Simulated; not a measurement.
What uniaxial strain ε_zz = +0.60 % does to SnO

The reference is SnO (space group P4/nmm, No. 129; a = 3.7685 Å, c = 4.5571 Å; layered, stacked along the Cartesian z axis; relaxed with 0.1 eV smearing). Axes: x, y, z lie along a, b, c of the conventional cell.

Modification: uniaxial strain ε_zz = +0.60 %, all other strain components held at zero; the atoms relax in the strained cell.

Level of theory: PBEsol-D3(BJ) (PAW; 420 eV plane waves; no spin-orbit coupling). Settings: 15×15×13 k-points, 0.1 eV Fermi–Dirac smearing.

```csv
quantity,base,changed,shift
volume per atom,16.18 Å³,16.28 Å³,+0.10 Å³
space group,P4/nmm (No. 129),P4/nmm (No. 129),–
energy relative to the base (free energy F),0 meV/atom,+0.1 meV/atom,+0.1 meV/atom
"pressure (mean of the normal stresses, compression positive)",0.0 GPa,-0.2 GPa,-0.2 GPa
band gap,zero,zero,–
"stress (xx, yy, zz, yz, xz, xy; compression positive)",–,"(-0.1, -0.1, -0.4, 0.0, 0.0, 0.0) GPa",–
```

Final structure:

```
CELL_PARAMETERS angstrom
      3.76851     0.00000     0.00000
      0.00000     3.76851     0.00000
      0.00000     0.00000     4.58442
ATOMIC_POSITIONS crystal
  Sn 0.50000 0.00000 0.74737
  Sn 0.00000 0.50000 0.25263
  O  0.50000 0.50000 0.00000
  O  0.00000 0.00000 0.00000
```

No phonon test of stability was made. The final runs are not spin-polarised. The zero or small gap of SnO can change with the level of theory.
